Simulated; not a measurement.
The parent structure is BN in the zinc blende structure (space group F-43m, No. 216; a = 3.625 Å). Axes: x, y, z lie along the cube axes.

Level of theory: plane-wave PAW DFT at the PBE level (unnamed code 420 eV), no spin-orbit coupling.

For the base:

```
Quantity                            Result
---------------------  -------------------
Valence-band top at Γ  0.00, 0.00, 0.00 eV
Smallest direct gap                8.79 eV
```

The change: tensile biaxial strain of 1.25 % in the plane normal to [111], as in epitaxy on a mismatched substrate; the out-of-plane cell vector and the atoms relax.

### Question
How does this affect the valence-band top at Γ?

### Answer
The valence-band top at Γ (three highest levels, from the VBM) changes from 0.00, 0.00, 0.00 eV to 0.00, -0.05, -0.05 eV.

### Question
What does the calculation give for the smallest direct gap after the change?

### Answer
The smallest direct gap shrinks by 0.27 eV to 8.52 eV.

### Question
Predict the new energy relative to the base.

### Answer
The energy grows by 5.7 meV/atom.

### Question
How does this affect the ratio −ε⊥/ε∥?

### Answer
The ratio −ε⊥/ε∥ is 0.16.

No phonon test of stability was made.
